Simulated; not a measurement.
## Quick settings and what they miss: a (101) slab of Os (cut from a parent of space group no. 194; 8 atoms in the cell)

Self-consistent single point.

```
Os
1.0
    2.74201     0.00000     0.00000
   -1.37101     4.92948     0.00000
    0.00000     0.00000    18.59960
Os
8
Direct
  0.75987   0.18640   0.34126
  0.02920   0.72508   0.32259
  0.14384   0.95434   0.45332
  0.41318   0.49302   0.43464
  0.52781   0.72228   0.56536
  0.79715   0.26096   0.54669
  0.91178   0.49023   0.67741
  0.18112   0.02890   0.65874
```

Method: PBE, harder PAW files (source: dft) (plane waves).

Base settings: basis.ecutwfc = 480 eV; kpoints.mp_grid.grid = 7 7 1; hamiltonian.xc = pbe; hamiltonian.pseudopotentials = {kind: paw, source: dft}; scf.occupations.method = cold; scf.occupations.width = 0.136 eV.

Tight run (finer mesh or higher cutoff; not a proven limit): basis.ecutwfc: 480 eV → 670 eV; kpoints.mp_grid.grid: 7 7 1 → 10 10 1; scf.convergence.dr2_threshold: default (1e-07 eV) → 1e-09 eV. It gave Fermi level (on the code's own zero) 8.91 eV; pressure averaged over the cell with its vacuum -4.09 GPa; largest force (vector length) 1.231 eV/Å.

Quick runs, as changes from the base:
- A: the base itself
- B: basis.ecutwfc: 480 eV → 385 eV; kpoints.mp_grid.grid: 7 7 1 → 2 2 1
- C: basis.ecutwfc: 480 eV → 290 eV; kpoints.mp_grid.grid: 7 7 1 → 1 1 1
- D: basis.ecutwfc: 480 eV → 240 eV; kpoints.mp_grid.grid: 7 7 1 → 2 2 1
- E: basis.ecutwfc: 480 eV → 290 eV; kpoints.mp_grid.grid: 7 7 1 → 6 6 1; scf.occupations.method: cold → gaussian; scf.occupations.width: 0.136 eV → 0.5 eV; scf.convergence.dr2_threshold: default (1e-07 eV) → 0.0001 eV
- F: basis.ecutwfc: 480 eV → 290 eV; kpoints.mp_grid.grid: 7 7 1 → 3 3 1; scf.occupations.method: cold → methfessel_paxton; scf.occupations.width: 0.136 eV → 0.272 eV; scf.convergence.dr2_threshold: default (1e-07 eV) → 0.001 eV

Energies are extrapolated to zero smearing width, which holds to low order in the width alone.

The count of work is k-points × plane waves × bands × iterations; it is no time. 

The starting cell comes from a database of computed structures (which also holds hypothetical and non-ambient phases and stackings), without a prior relaxation at this level. The slab is cut from that crystal, and its faces are unrelaxed. Its lattice was rescaled in the plane by a random factor within 2.5 % of one. Spin polarisation is off. In the base run, forces exceed 1 eV/Å.

```tsv
run	energy less tight (meV/atom)	largest miss in a force vector (eV/Å)	count of work / tight
A	2.2	0.091	0.26
B	351.5	1.280	0.038
C	1473.7	3.450	0.013
D	6997.9	2.462	0.019
E	1404.0	0.426	0.067
F	1596.5	0.862	0.016
```

Among the runs at the tight run's level, the energy misses run from 2.2 to 6997.9 meV/atom.

Keys are those of the program.
